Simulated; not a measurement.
# Antifluorite Li2Te: bulk modulus B0 by level of theory

No measured value is used here.

| level (code) | value (GPa) | cell (Å³/atom) |
|---|---|---|
| LDA | … | 21.28 |
| PBE | 26.0 | 23.04 |
| PBE+SOC | 25.9 | 23.05 |
| PBEsol | 27.2 | 22.30 |
| PBEsol+SOC | 27.1 | 22.31 |
| r²SCAN | 26.8 | 23.01 |
| r²SCAN+SOC | 26.7 | 23.02 |
| HSE06 | 27.3 | 22.68 |
| Hartree–Fock | … | 24.97 |

Fill in the missing entries.


- LDA, value (GPa): 29.7
- Hartree–Fock, value (GPa): 24.0

Each level is taken at its own relaxed cell. Cutoffs and k meshes differ between the levels. The program's density-functional and Hartree–Fock values are scalar-relativistic unless marked +SOC, with PAW data made under PBE.
